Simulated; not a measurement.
Cell of InSe on InSe on InSe (facing Se atop Se, which symmetry holds and which is mostly a maximum against sliding), atoms relaxed in a fixed cell:

```yaml
crystal:
  lattice:
    - [4.02908, 0.00000, 0.00000]
    - [-2.01454, 3.48929, 0.00000]
    - [0.00000, 0.00000, 40.34000]
  atoms:
    - { symbol: Se, position: [0.66667, 0.33333, 0.20817] }
    - { symbol: In, position: [0.33333, 0.66667, 0.24024] }
    - { symbol: In, position: [0.33333, 0.66667, 0.30951] }
    - { symbol: Se, position: [0.66667, 0.33333, 0.34157] }
    - { symbol: Se, position: [0.66667, 0.33333, 0.43333] }
    - { symbol: In, position: [0.33333, 0.66667, 0.46538] }
    - { symbol: In, position: [0.33333, 0.66667, 0.53462] }
    - { symbol: Se, position: [0.66667, 0.33333, 0.56667] }
    - { symbol: Se, position: [0.66667, 0.33333, 0.65843] }
    - { symbol: In, position: [0.33333, 0.66667, 0.69049] }
    - { symbol: In, position: [0.33333, 0.66667, 0.75976] }
    - { symbol: Se, position: [0.66667, 0.33333, 0.79183] }
```

Method: PBE+D3(BJ) (plane waves to 420 eV, PAW). Spin–orbit coupling is left out. Its k-point mesh 9×9×1, Fermi–Dirac width 0.01 eV. A dipole correction is on.

**Question.** Give the plane-averaged electrostatic potential energy of an electron along the normal (the smooth PAW potential), about its mean over the cell, from 5 Å under the lowest atom to 5 Å over the highest.

**Answer.** (z (Å), V (eV)): (3.436, 4.59); (3.735, 4.59); (4.034, 4.59); (4.333, 4.59); (4.632, 4.59); (4.781, 4.59); (5.080, 4.59); (5.379, 4.59); (5.677, 4.58); (5.976, 4.56); (6.275, 4.52); (6.574, 4.42); (6.873, 4.17); (7.022, 3.94); (7.321, 3.01); (7.620, 0.62); (7.919, -1.62); (8.217, -2.74); (8.516, -3.77); (8.815, -5.45); (9.114, -7.41); (9.413, -7.81); (9.562, -7.92); (9.861, -7.38); (10.160, -5.24); (10.459, -1.80); (10.757, 0.87); (11.056, 1.67); (11.355, 1.16); (11.654, -1.06); (11.803, -2.82); (12.102, -6.04); (12.401, -7.69); (12.700, -7.90); (12.998, -7.62); (13.297, -5.99); (13.596, -4.07); (13.895, -2.98); (14.194, -1.96); (14.343, -1.20); (14.642, 1.38); (14.941, 3.27); (15.240, 3.96); (15.538, 4.18); (15.837, 4.13); (16.136, 3.76); (16.435, 2.76); (16.584, 1.68); (16.883, -0.98); (17.182, -2.39); (17.481, -3.37); (17.779, -4.67); (18.078, -6.85); (18.377, -7.76); (18.676, -7.95); (18.975, -7.25); (19.124, -6.31); (19.423, -3.22); (19.722, 0.07); (20.021, 1.51); (20.319, 1.51); (20.618, 0.07); (20.917, -3.22); (21.216, -6.31); (21.365, -7.25); (21.664, -7.95); (21.963, -7.76); (22.262, -6.85); (22.561, -4.67); (22.859, -3.37); (23.158, -2.39); (23.457, -0.98); (23.756, 1.68); (23.905, 2.76); (24.204, 3.77); (24.503, 4.13); (24.802, 4.18); (25.100, 3.96); (25.399, 3.27); (25.698, 1.38); (25.997, -1.20); (26.146, -1.95); (26.445, -2.98); (26.744, -4.06); (27.043, -5.99); (27.342, -7.61); (27.640, -7.89); (27.939, -7.69); (28.238, -6.04); (28.537, -2.82); (28.686, -1.06); (28.985, 1.16); (29.284, 1.67); (29.583, 0.87); (29.881, -1.79); (30.180, -5.24); (30.479, -7.38); (30.778, -7.92); (30.927, -7.81); (31.226, -7.41); (31.525, -5.45); (31.824, -3.76); (32.123, -2.74); (32.421, -1.62); (32.720, 0.62); (33.019, 3.01); (33.318, 3.94); (33.467, 4.17); (33.766, 4.42); (34.065, 4.52); (34.364, 4.56); (34.663, 4.58); (34.961, 4.59); (35.260, 4.59); (35.559, 4.59); (35.708, 4.59); (36.007, 4.60); (36.306, 4.60); (36.605, 4.60); (36.904, 4.60)
